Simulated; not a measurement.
Step 11 of a relaxation of a melt-quenched model of amorphous Si88H11 on silicon (111). It is a model cell: composition and starting density were chosen by hand.

```yaml
crystal:
  lattice:
    - [11.60362, 0.00000, 0.00000]
    - [0.00000, 13.39871, 0.00000]
    - [0.00000, 0.00000, 25.17223]
  atoms:
    - { symbol: Si, position: [0.16022, 0.08717, 0.01509] }
    - { symbol: Si, position: [0.00436, 0.34098, 0.01070] }
    - { symbol: Si, position: [0.16116, 0.58835, 0.01682] }
    - { symbol: Si, position: [0.99864, 0.83039, 0.01794] }
    - { symbol: Si, position: [0.49997, 0.08112, 0.01100] }
    - { symbol: Si, position: [0.33407, 0.33402, 0.00779] }
    - { symbol: Si, position: [0.49217, 0.59787, 0.01051] }
    - { symbol: Si, position: [0.33534, 0.83830, 0.03006] }
    - { symbol: Si, position: [0.83119, 0.09432, 0.01019] }
    - { symbol: Si, position: [0.67134, 0.33635, 0.00699] }
    - { symbol: Si, position: [0.82491, 0.59025, 0.01353] }
    - { symbol: Si, position: [0.67280, 0.84313, 0.02352] }
    - { symbol: Si, position: [0.99278, 0.00234, 0.04379] }
    - { symbol: Si, position: [0.16704, 0.25525, 0.04431] }
    - { symbol: Si, position: [0.99262, 0.50591, 0.04408] }
    - { symbol: Si, position: [0.16648, 0.75131, 0.05023] }
    - { symbol: Si, position: [0.32938, 0.00895, 0.04778] }
    - { symbol: Si, position: [0.50257, 0.25166, 0.03841] }
    - { symbol: Si, position: [0.33061, 0.50301, 0.04087] }
    - { symbol: Si, position: [0.50473, 0.75479, 0.05392] }
    - { symbol: Si, position: [0.66833, 0.01073, 0.04766] }
    - { symbol: Si, position: [0.83637, 0.25848, 0.04431] }
    - { symbol: Si, position: [0.65812, 0.50433, 0.03955] }
    - { symbol: Si, position: [0.83354, 0.75106, 0.05266] }
    - { symbol: Si, position: [0.99343, 0.00270, 0.13864] }
    - { symbol: Si, position: [0.16433, 0.25438, 0.13827] }
    - { symbol: Si, position: [0.99445, 0.50425, 0.13789] }
    - { symbol: Si, position: [0.16543, 0.75148, 0.14352] }
    - { symbol: Si, position: [0.32762, 0.00631, 0.14051] }
    - { symbol: Si, position: [0.49903, 0.25233, 0.13496] }
    - { symbol: Si, position: [0.33022, 0.50239, 0.13628] }
    - { symbol: Si, position: [0.50330, 0.75138, 0.14614] }
    - { symbol: Si, position: [0.66362, 0.00665, 0.14097] }
    - { symbol: Si, position: [0.83283, 0.25484, 0.13853] }
    - { symbol: Si, position: [0.66171, 0.50127, 0.13558] }
    - { symbol: Si, position: [0.83272, 0.74976, 0.14549] }
    - { symbol: Si, position: [0.99793, 0.17019, 0.16954] }
    - { symbol: Si, position: [0.16102, 0.42139, 0.16839] }
    - { symbol: Si, position: [0.99994, 0.66692, 0.17465] }
    - { symbol: Si, position: [0.16127, 0.92018, 0.17047] }
    - { symbol: Si, position: [0.33159, 0.17226, 0.16945] }
    - { symbol: Si, position: [0.49619, 0.41912, 0.16809] }
    - { symbol: Si, position: [0.33349, 0.66646, 0.17302] }
    - { symbol: Si, position: [0.49507, 0.92211, 0.16982] }
    - { symbol: Si, position: [0.66465, 0.17262, 0.17053] }
    - { symbol: Si, position: [0.82982, 0.42047, 0.16976] }
    - { symbol: Si, position: [0.66710, 0.66312, 0.17427] }
    - { symbol: Si, position: [0.82802, 0.91951, 0.17185] }
    - { symbol: Si, position: [0.99670, 0.16888, 0.26356] }
    - { symbol: Si, position: [0.15771, 0.42008, 0.26272] }
    - { symbol: Si, position: [0.99920, 0.66642, 0.26846] }
    - { symbol: Si, position: [0.16038, 0.91790, 0.26427] }
    - { symbol: Si, position: [0.32860, 0.16964, 0.26302] }
    - { symbol: Si, position: [0.49518, 0.42010, 0.26295] }
    - { symbol: Si, position: [0.33287, 0.66532, 0.26792] }
    - { symbol: Si, position: [0.49099, 0.92003, 0.26277] }
    - { symbol: Si, position: [0.66200, 0.16995, 0.26464] }
    - { symbol: Si, position: [0.83148, 0.41764, 0.26432] }
    - { symbol: Si, position: [0.66587, 0.66326, 0.26770] }
    - { symbol: Si, position: [0.82512, 0.91871, 0.26545] }
    - { symbol: Si, position: [0.16201, 0.08452, 0.29424] }
    - { symbol: Si, position: [0.99643, 0.33320, 0.29899] }
    - { symbol: Si, position: [0.16568, 0.58239, 0.29970] }
    - { symbol: Si, position: [0.99284, 0.83557, 0.29537] }
    - { symbol: Si, position: [0.49365, 0.08555, 0.29501] }
    - { symbol: Si, position: [0.32491, 0.33758, 0.29012] }
    - { symbol: Si, position: [0.50003, 0.58288, 0.30152] }
    - { symbol: Si, position: [0.32733, 0.83437, 0.29578] }
    - { symbol: Si, position: [0.83016, 0.08643, 0.29479] }
    - { symbol: Si, position: [0.66251, 0.33726, 0.29327] }
    - { symbol: Si, position: [0.83381, 0.58123, 0.29918] }
    - { symbol: Si, position: [0.65478, 0.83352, 0.29274] }
    - { symbol: Si, position: [0.15982, 0.08133, 0.38787] }
    - { symbol: Si, position: [0.99610, 0.32671, 0.39637] }
    - { symbol: Si, position: [0.16795, 0.58052, 0.39462] }
    - { symbol: Si, position: [0.98865, 0.83554, 0.38873] }
    - { symbol: Si, position: [0.48981, 0.08320, 0.38891] }
    - { symbol: Si, position: [0.32285, 0.33491, 0.38199] }
    - { symbol: Si, position: [0.50276, 0.58165, 0.39803] }
    - { symbol: Si, position: [0.32468, 0.83109, 0.39029] }
    - { symbol: Si, position: [0.82953, 0.08391, 0.38827] }
    - { symbol: Si, position: [0.66496, 0.33653, 0.38594] }
    - { symbol: Si, position: [0.83373, 0.58007, 0.39349] }
    - { symbol: Si, position: [0.64534, 0.83044, 0.38584] }
    - { symbol: Si, position: [0.99379, 0.00036, 0.42268] }
    - { symbol: Si, position: [0.17117, 0.24356, 0.42376] }
    - { symbol: Si, position: [0.00192, 0.49607, 0.42459] }
    - { symbol: Si, position: [0.15482, 0.75047, 0.41879] }
    - { symbol: Si, position: [0.32207, 0.99701, 0.42157] }
    - { symbol: Si, position: [0.49197, 0.25568, 0.40861] }
    - { symbol: Si, position: [0.33517, 0.49352, 0.42349] }
    - { symbol: Si, position: [0.48576, 0.75017, 0.42972] }
    - { symbol: Si, position: [0.66138, 0.99820, 0.41302] }
    - { symbol: Si, position: [0.82031, 0.24738, 0.42321] }
    - { symbol: Si, position: [0.67331, 0.49431, 0.42817] }
    - { symbol: Si, position: [0.81588, 0.75301, 0.41207] }
    - { symbol: Si, position: [0.97774, 0.13880, 0.71065] }
    - { symbol: Si, position: [0.31837, 0.92033, 0.68385] }
    - { symbol: Si, position: [0.63964, 0.67194, 0.55191] }
    - { symbol: Si, position: [0.99444, 0.18311, 0.88318] }
    - { symbol: Si, position: [0.26779, 0.19863, 0.50698] }
    - { symbol: Si, position: [0.39620, 0.84626, 0.94373] }
    - { symbol: Si, position: [0.62115, 0.80424, 0.81489] }
    - { symbol: Si, position: [0.75297, 0.36161, 0.64705] }
    - { symbol: Si, position: [0.94768, 0.96378, 0.73096] }
    - { symbol: Si, position: [0.94031, 0.84108, 0.92861] }
    - { symbol: Si, position: [0.90302, 0.49414, 0.79479] }
    - { symbol: Si, position: [0.57117, 0.34221, 0.60010] }
    - { symbol: Si, position: [0.25031, 0.09727, 0.79863] }
    - { symbol: Si, position: [0.09140, 0.93121, 0.88927] }
    - { symbol: Si, position: [0.01489, 0.34869, 0.91499] }
    - { symbol: Si, position: [0.30528, 0.49405, 0.66258] }
    - { symbol: Si, position: [0.72413, 0.55484, 0.76426] }
    - { symbol: Si, position: [0.53014, 0.95696, 0.84080] }
    - { symbol: Si, position: [0.37515, 0.44816, 0.51323] }
    - { symbol: Si, position: [0.53804, 0.50944, 0.55942] }
    - { symbol: Si, position: [0.90270, 0.78039, 0.61485] }
    - { symbol: Si, position: [0.47894, 0.13214, 0.68143] }
    - { symbol: Si, position: [0.45956, 0.73055, 0.76993] }
    - { symbol: Si, position: [0.07021, 0.18221, 0.79314] }
    - { symbol: Si, position: [0.98353, 0.97916, 0.51762] }
    - { symbol: Si, position: [0.16059, 0.34002, 0.77781] }
    - { symbol: Si, position: [0.81736, 0.59097, 0.91953] }
    - { symbol: Si, position: [0.09022, 0.91486, 0.79514] }
    - { symbol: Si, position: [0.30747, 0.70936, 0.58379] }
    - { symbol: Si, position: [0.57085, 0.07397, 0.60549] }
    - { symbol: Si, position: [0.34020, 0.31339, 0.91378] }
    - { symbol: Si, position: [0.67331, 0.70977, 0.89219] }
    - { symbol: Si, position: [0.30996, 0.02569, 0.51486] }
    - { symbol: Si, position: [0.34940, 0.67148, 0.85250] }
    - { symbol: Si, position: [0.77835, 0.26180, 0.51551] }
    - { symbol: Si, position: [0.78120, 0.64198, 0.62035] }
    - { symbol: Si, position: [0.78751, 0.91410, 0.79341] }
    - { symbol: Si, position: [0.18768, 0.39609, 0.86883] }
    - { symbol: Si, position: [0.96797, 0.80135, 0.52923] }
    - { symbol: Si, position: [0.82873, 0.08809, 0.54779] }
    - { symbol: Si, position: [0.12317, 0.55348, 0.68927] }
    - { symbol: Si, position: [0.84381, 0.48353, 0.59078] }
    - { symbol: Si, position: [0.10979, 0.70749, 0.73628] }
    - { symbol: Si, position: [0.59369, 0.19872, 0.53562] }
    - { symbol: Si, position: [0.49406, 0.55738, 0.64940] }
    - { symbol: Si, position: [0.72791, 0.68939, 0.70663] }
    - { symbol: Si, position: [0.01347, 0.41662, 0.72621] }
    - { symbol: Si, position: [0.04228, 0.51668, 0.57204] }
    - { symbol: Si, position: [0.80873, 0.13665, 0.91674] }
    - { symbol: Si, position: [0.62656, 0.45342, 0.70319] }
    - { symbol: Si, position: [0.32136, 0.14241, 0.88550] }
    - { symbol: Si, position: [0.65990, 0.02194, 0.50410] }
    - { symbol: Si, position: [0.51964, 0.92721, 0.69702] }
    - { symbol: Si, position: [0.27793, 0.81381, 0.75355] }
    - { symbol: Si, position: [0.73894, 0.85380, 0.93603] }
    - { symbol: Si, position: [0.95404, 0.79943, 0.83557] }
    - { symbol: Si, position: [0.76404, 0.04715, 0.63501] }
    - { symbol: Si, position: [0.45126, 0.01708, 0.92450] }
    - { symbol: Si, position: [0.33218, 0.35342, 0.72252] }
    - { symbol: Si, position: [0.39726, 0.27440, 0.64224] }
    - { symbol: Si, position: [0.19008, 0.57016, 0.85755] }
    - { symbol: Si, position: [0.48553, 0.68513, 0.92586] }
    - { symbol: Si, position: [0.46941, 0.77114, 0.52856] }
    - { symbol: Si, position: [0.28936, 0.08862, 0.70527] }
    - { symbol: Si, position: [0.52079, 0.34342, 0.75878] }
    - { symbol: Si, position: [0.14534, 0.09081, 0.92192] }
    - { symbol: Si, position: [0.77865, 0.76299, 0.50173] }
    - { symbol: Si, position: [0.03412, 0.83173, 0.67826] }
    - { symbol: Si, position: [0.84749, 0.42881, 0.88176] }
    - { symbol: Si, position: [0.13611, 0.13197, 0.64365] }
    - { symbol: Si, position: [0.22874, 0.43446, 0.58064] }
    - { symbol: Si, position: [0.02641, 0.63530, 0.81422] }
    - { symbol: Si, position: [0.49287, 0.95177, 0.54565] }
    - { symbol: Si, position: [0.22351, 0.26014, 0.59212] }
    - { symbol: Si, position: [0.77071, 0.89216, 0.57021] }
    - { symbol: Si, position: [0.62314, 0.19050, 0.74054] }
    - { symbol: Si, position: [0.44058, 0.28248, 0.49599] }
    - { symbol: Si, position: [0.72706, 0.98875, 0.87606] }
    - { symbol: Si, position: [0.19951, 0.85273, 0.61752] }
    - { symbol: Si, position: [0.53784, 0.72099, 0.68132] }
    - { symbol: Si, position: [0.59053, 0.85210, 0.61896] }
    - { symbol: Si, position: [0.62218, 0.01893, 0.76492] }
    - { symbol: Si, position: [0.31827, 0.93628, 0.81849] }
    - { symbol: Si, position: [0.14943, 0.99912, 0.57273] }
    - { symbol: Si, position: [0.25301, 0.82297, 0.88244] }
    - { symbol: Si, position: [0.71503, 0.30109, 0.91462] }
    - { symbol: Si, position: [0.71957, 0.43873, 0.51805] }
    - { symbol: Si, position: [0.79141, 0.20133, 0.68430] }
    - { symbol: H, position: [0.53037, 0.37853, 0.81522] }
    - { symbol: H, position: [0.05766, 0.56243, 0.63101] }
    - { symbol: H, position: [0.15323, 0.75556, 0.47878] }
    - { symbol: H, position: [0.93034, 0.64017, 0.90492] }
    - { symbol: H, position: [0.64686, 0.57113, 0.81156] }
    - { symbol: H, position: [0.80001, 0.78013, 0.71879] }
    - { symbol: H, position: [0.04434, 0.62132, 0.54901] }
    - { symbol: H, position: [0.60607, 0.29408, 0.88292] }
    - { symbol: H, position: [0.15483, 0.59909, 0.95617] }
    - { symbol: H, position: [0.00884, 0.49079, 0.48607] }
    - { symbol: H, position: [0.22724, 0.68031, 0.53895] }
```

The numbers are results of PBE, scalar-relativistic without spin-orbit coupling (plane waves to 420 eV, PAW), not measurements. Sampling: the zone centre alone; Fermi-Dirac width 0.05 eV; collinear spin, started from a total moment of 1 μB (at the end a net moment of 0.9 μB).

**Question.** Give the forces on the atoms.

**Answer.** 
```tsv
atom	Fx	Fy	Fz
Si1	0.01	0.01	-0.01
Si2	0.00	-0.01	-0.01
Si3	-0.06	0.04	-0.29
Si4	0.02	0.03	0.03
Si5	-0.04	-0.01	0.00
Si6	-0.01	-0.01	-0.01
Si7	0.01	0.02	-0.01
Si8	0.02	0.00	0.00
Si9	-0.01	0.00	-0.01
Si10	0.00	-0.01	-0.01
Si11	0.00	-0.02	0.01
Si12	0.00	-0.02	-0.01
Si13	0.01	0.01	0.01
Si14	-0.01	0.01	0.01
Si15	0.00	-0.01	-0.03
Si16	-0.01	0.02	-0.07
Si17	0.01	0.00	0.02
Si18	0.00	0.01	0.02
Si19	0.01	0.01	-0.05
Si20	0.00	0.01	0.00
Si21	0.00	0.00	-0.02
Si22	0.00	0.00	0.01
Si23	0.00	0.01	0.02
Si24	0.00	0.00	0.00
Si25	0.00	0.01	0.00
Si26	0.00	0.00	-0.01
Si27	0.03	0.01	0.01
Si28	0.01	-0.03	0.02
Si29	0.00	-0.01	0.00
Si30	0.00	0.01	0.00
Si31	-0.02	0.01	0.02
Si32	-0.01	0.00	-0.01
Si33	0.00	0.00	-0.01
Si34	-0.02	0.00	-0.01
Si35	0.00	0.00	0.00
Si36	-0.01	0.01	-0.01
Si37	0.01	0.00	0.01
Si38	0.01	0.00	0.01
Si39	-0.01	0.00	0.00
Si40	0.00	0.02	-0.01
Si41	0.00	0.01	0.00
Si42	0.00	0.00	-0.01
Si43	0.00	0.01	0.00
Si44	0.00	0.00	0.00
Si45	0.00	0.01	0.00
Si46	-0.01	0.00	-0.01
Si47	0.00	0.01	0.01
Si48	0.00	0.00	0.00
Si49	0.00	0.02	0.00
Si50	0.01	0.00	0.00
Si51	0.00	0.00	-0.01
Si52	0.00	-0.01	0.00
Si53	0.00	0.00	0.00
Si54	0.00	0.01	-0.01
Si55	-0.01	-0.01	-0.01
Si56	0.01	0.00	0.01
Si57	0.00	-0.01	-0.01
Si58	0.01	0.01	-0.01
Si59	0.01	0.00	0.00
Si60	0.00	0.00	-0.02
Si61	0.00	0.01	0.00
Si62	0.00	-0.01	0.02
Si63	0.03	0.02	0.01
Si64	0.00	0.00	0.00
Si65	0.01	0.01	0.00
Si66	0.01	0.00	0.00
Si67	0.00	0.00	-0.01
Si68	0.01	0.01	0.00
Si69	-0.01	-0.01	0.00
Si70	-0.01	0.01	-0.01
Si71	-0.03	0.01	0.02
Si72	0.01	0.00	0.01
Si73	0.01	0.00	0.00
Si74	-0.01	0.05	-0.04
Si75	-0.04	0.00	-0.05
Si76	0.00	0.01	0.00
Si77	0.01	0.01	0.00
Si78	-0.01	0.01	0.03
Si79	0.00	-0.01	0.02
Si80	0.00	0.00	-0.01
Si81	0.00	0.00	0.01
Si82	-0.01	0.00	-0.01
Si83	0.02	-0.01	-0.07
Si84	0.00	0.02	0.00
Si85	0.02	-0.01	0.01
Si86	-0.02	0.00	-0.01
Si87	-0.02	-0.01	-0.12
Si88	0.01	-0.04	0.04
Si89	0.01	0.00	0.00
Si90	0.00	0.00	0.00
Si91	0.01	0.03	0.00
Si92	0.01	0.02	-0.01
Si93	-0.02	0.05	0.01
Si94	0.02	0.01	-0.05
Si95	0.01	0.01	-0.02
Si96	-0.01	0.00	0.02
Si97	0.02	-0.03	0.00
Si98	0.03	0.02	-0.04
Si99	0.04	0.10	0.03
Si100	-0.01	0.01	0.00
Si101	-0.01	0.02	-0.03
Si102	0.00	0.04	-0.02
Si103	-0.02	0.05	0.03
Si104	-0.04	0.06	0.02
Si105	0.07	-0.03	0.05
Si106	0.03	-0.06	-0.01
Si107	0.01	0.03	0.03
Si108	-0.01	-0.07	-0.06
Si109	-0.01	-0.06	0.01
Si110	-0.02	0.06	-0.02
Si111	-0.01	-0.01	0.00
Si112	0.00	-0.02	0.00
Si113	0.03	-0.05	0.00
Si114	-0.02	-0.05	0.02
Si115	-0.01	0.03	0.04
Si116	0.04	-0.07	-0.01
Si117	0.01	-0.08	0.01
Si118	-0.06	0.10	0.00
Si119	-0.09	0.10	0.03
Si120	0.01	0.04	0.01
Si121	-0.02	0.08	0.02
Si122	0.01	0.01	0.02
Si123	0.00	0.03	-0.01
Si124	-0.07	0.01	0.08
Si125	0.01	0.07	0.03
Si126	0.07	-0.05	-0.07
Si127	-0.01	-0.01	-0.01
Si128	0.03	0.00	-0.02
Si129	0.00	-0.01	0.00
Si130	0.08	0.03	0.01
Si131	-0.07	0.22	-0.18
Si132	0.00	0.00	-0.03
Si133	0.03	-0.05	-0.10
Si134	-0.01	0.02	0.00
Si135	-0.03	0.17	-0.03
Si136	-0.12	-0.16	0.04
Si137	0.19	0.04	0.40
Si138	0.04	-0.04	-0.06
Si139	0.03	-0.06	-0.02
Si140	-0.13	0.08	0.22
Si141	0.04	-0.01	0.03
Si142	0.03	-0.01	-0.02
Si143	-0.03	-0.03	-0.09
Si144	0.07	-0.11	-0.14
Si145	0.02	-0.07	-0.04
Si146	0.00	-0.02	0.03
Si147	0.03	0.01	-0.04
Si148	0.24	-0.19	0.13
Si149	0.07	-0.10	0.00
Si150	-0.04	0.00	0.04
Si151	0.00	0.02	-0.02
Si152	-0.02	-0.10	0.00
Si153	0.05	0.17	-0.17
Si154	0.15	0.01	-0.11
Si155	-0.01	-0.01	-0.01
Si156	0.02	0.00	0.01
Si157	0.01	-0.08	0.20
Si158	-0.01	-0.02	0.00
Si159	-0.02	0.01	0.04
Si160	-0.02	-0.04	-0.01
Si161	0.01	-0.01	0.00
Si162	0.00	-0.01	0.02
Si163	-0.04	-0.11	-0.01
Si164	-0.03	-0.01	-0.01
Si165	-0.01	-0.02	0.00
Si166	0.00	-0.03	-0.01
Si167	-0.13	0.05	-0.04
Si168	-0.06	0.06	0.00
Si169	-0.07	0.15	-0.07
Si170	-0.01	0.01	0.02
Si171	-0.04	-0.14	0.09
Si172	-0.03	-0.06	0.00
Si173	-0.01	-0.03	0.01
Si174	0.02	0.13	0.17
Si175	-0.02	-0.01	-0.02
Si176	-0.07	-0.13	0.05
Si177	0.00	-0.07	0.03
Si178	-0.08	0.00	-0.01
Si179	0.04	-0.03	-0.05
Si180	-0.02	0.01	0.00
Si181	0.06	0.05	-0.07
Si182	0.01	0.00	0.01
Si183	0.01	0.00	0.02
Si184	-0.01	-0.11	-0.03
H185	-0.01	-0.03	0.00
H186	-0.03	0.28	0.41
H187	0.01	0.02	-0.02
H188	0.00	-0.03	0.02
H189	0.01	0.04	-0.01
H190	-0.02	-0.01	0.01
H191	0.00	-0.19	-0.05
H192	0.01	0.01	0.00
H193	0.08	-0.05	0.07
H194	-0.05	0.03	-0.06
H195	-0.01	-0.09	-0.03
```
(forces in eV/Å)
